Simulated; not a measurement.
Given:

End structure of OH on the 1x1 (10-10) surface of wurtzite ZnO (cut with top plane O + Zn), one in a 2x1 cell, started at the site 'bridge Zn-Zn (span 3.3 Å)':

```yaml
crystal:
  lattice:
    - [6.55898, 0.00000, 0.00000]
    - [0.00000, 5.29379, 0.00000]
    - [0.00000, 0.00000, 28.50000]
  atoms:
    - { symbol: O, position: [0.25000, 0.37743, 0.33452] }
    - { symbol: O, position: [0.75000, 0.37743, 0.33452] }
    - { symbol: Zn, position: [0.25000, 0.03125, 0.34633] }
    - { symbol: Zn, position: [0.75000, 0.03125, 0.34633] }
    - { symbol: O, position: [0.00000, 0.87215, 0.36753] }
    - { symbol: O, position: [0.50000, 0.87215, 0.36753] }
    - { symbol: Zn, position: [0.00000, 0.49479, 0.36289] }
    - { symbol: Zn, position: [0.50000, 0.49479, 0.36289] }
    - { symbol: O, position: [0.00000, 0.37176, 0.43285] }
    - { symbol: O, position: [0.50000, 0.37176, 0.43285] }
    - { symbol: Zn, position: [0.00000, 0.99599, 0.43628] }
    - { symbol: Zn, position: [0.50000, 0.99599, 0.43628] }
    - { symbol: O, position: [0.25000, 0.87015, 0.46746] }
    - { symbol: O, position: [0.75000, 0.87015, 0.46746] }
    - { symbol: Zn, position: [0.25000, 0.49048, 0.46515] }
    - { symbol: Zn, position: [0.75000, 0.49048, 0.46515] }
    - { symbol: O, position: [0.25904, 0.37069, 0.53221] }
    - { symbol: O, position: [0.74132, 0.37069, 0.53222] }
    - { symbol: Zn, position: [0.25371, 0.99276, 0.53461] }
    - { symbol: Zn, position: [0.74662, 0.99276, 0.53461] }
    - { symbol: O, position: [0.00016, 0.86503, 0.56327] }
    - { symbol: O, position: [0.50016, 0.87049, 0.56728] }
    - { symbol: Zn, position: [0.00018, 0.49055, 0.56148] }
    - { symbol: Zn, position: [0.50019, 0.49116, 0.57048] }
    - { symbol: O, position: [0.00030, 0.34891, 0.62428] }
    - { symbol: O, position: [0.50030, 0.36953, 0.63932] }
    - { symbol: Zn, position: [0.00027, 0.98112, 0.63236] }
    - { symbol: Zn, position: [0.50029, 0.98747, 0.63696] }
    - { symbol: O, position: [0.24797, 0.85743, 0.65934] }
    - { symbol: O, position: [0.75259, 0.85747, 0.65936] }
    - { symbol: Zn, position: [0.22648, 0.49342, 0.66514] }
    - { symbol: Zn, position: [0.77418, 0.49347, 0.66513] }
    - { symbol: O, position: [0.00035, 0.45154, 0.71377] }
    - { symbol: H, position: [0.00036, 0.59182, 0.73580] }
```

Slab: 34 atoms, 9.4 Å thick at the start under the adsorbate (thin: gaps and levels are the slab's own); k 3x4x1, smearing 0.01 eV, dipole-corrected; single point; no symmetry held, on the structure that PBE left; spin-polarised, ending with about 0.9 μB a cell, a value that depends on the mesh; orders that need a larger cell were not tried, no spin-orbit, no U, no dispersion correction. The slab shows no gap on its mesh. The program's check for a lower electronic state was not made. At the end it is bonded to 2 Zn. In PBE it is, or lies within 0.03 eV of, the lowest of the starts that converged; the order may differ at this level.

A negative adsorption energy means that the adsorbate is more stable on the surface than in its reference.

Q: Predict the change of the step from the bottom to the top vacuum level, against the clean slab from r2SCAN, at the PBE geometry and the start's symmetry.

A: 0.15 eV

Q: What is the computed adsorption energy against H2O(g) − ½ H2(g) at the same level (r2SCAN, at the PBE geometry and the start's symmetry)?

A: 1.35 eV

Q: Predict the work function of the top face from r2SCAN, at the PBE geometry and the start's symmetry.

A: 6.13 eV
